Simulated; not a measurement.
**Response to strain in InAs**

Start from InAs in the zinc blende structure (space group F-43m, No. 216).

```xyz
2
Lattice="0.0000 3.0933 3.0933 3.0933 0.0000 3.0933 3.0933 3.0933 0.0000" Properties=species:S:1:pos:R:3 pbc="T T T"
As     1.5467     1.5467     1.5467
In     0.0000     0.0000     0.0000
```

Cartesian axes are those of the cell as printed.

Strains are applied to the cell and any free atomic positions relax; under stress the whole cell relaxes.

Calculations: PBE/PAW, no spin-orbit coupling.

Candidates:
(a) uniaxial strain ε_yy = +5.47 %
(b) uniaxial stress, 5 GPa tension along x
(c) uniaxial strain ε_zz = +2.94 %

Notes on the quantities. energy relative to the base: free energy F.

Q: Order them by energy relative to the base, highest first.

A: (b) uniaxial stress, 5 GPa tension along x (+42 meV/atom), (a) uniaxial strain ε_yy = +5.47 % (+19 meV/atom), (c) uniaxial strain ε_zz = +2.94 % (+5.5 meV/atom)

The mesh was chosen for an insulator and is coarse for the gapless case. Stability under load was not tested beyond the relaxation. The final runs are not spin-polarised.
